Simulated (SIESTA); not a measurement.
# A short convergence ladder for Nb (Im-3m, 1 atom in the cell)

```xyz
1
Lattice="-1.6583 1.6583 1.6583 1.6583 -1.6583 1.6583 1.6583 1.6583 -1.6583" Properties=species:S:1:pos:R:3 pbc="T T T"
Nb     0.0000     0.0000     0.0000
```

Base method: GGA PBE, numerical atomic orbitals DZP, PseudoDojo PBE standard norm-conserving potentials (rewritten from UPF to PSML) (SIESTA).

Base settings: XC.functional = GGA; XC.authors = PBE; potentials = PseudoDojo PBE standard; PAO.BasisSize = DZP; PAO.EnergyShift = 0.005 Ry; MeshCutoff = 300 Ry; kgrid.MonkhorstPack = 7 7 7; OccupationFunction = FD; ElectronicTemperature = 0.1 eV; MaxSCFIterations = 150.

Core times come from one kind of shared machine, to one figure; runs under 30 s give none.

**The size of a vacancy's supercell**

On Nb (Im-3m, 2 atoms in the cell), and larger cells.

Steps: 2 x 1 x 1 supercell, one Nb atom taken out, nothing relaxed; 2 x 2 x 1 supercell, one Nb atom taken out, nothing relaxed; and so on, with the mesh thinned in proportion.

Only quantities that move along the ladder and can be compared are tabulated.

| atoms | unrelaxed vacancy energy (eV) | core time / last (rough) |
|---|---|---|
| 2 | 2.374 | 0.4 |
| 4 | 2.906 | 0.7 |
| 8 | 3.178 | 1 |

Smallest size that holds the unrelaxed vacancy energy within 0.1 eV: not settled: the last two steps still differ by 0.27 eV, over half the tolerance, so the ladder does not show it.

On the base run: the starting cell has typed, rounded lattice constants, without a prior relaxation at this level. Its lattice was rescaled by up to half a per cent. Spin polarisation is off. Values carry the incompleteness of an atom-centred basis.

Left out of this page: 2 runs of the series outside the window shown, repeating another row's setting, or not comparable.
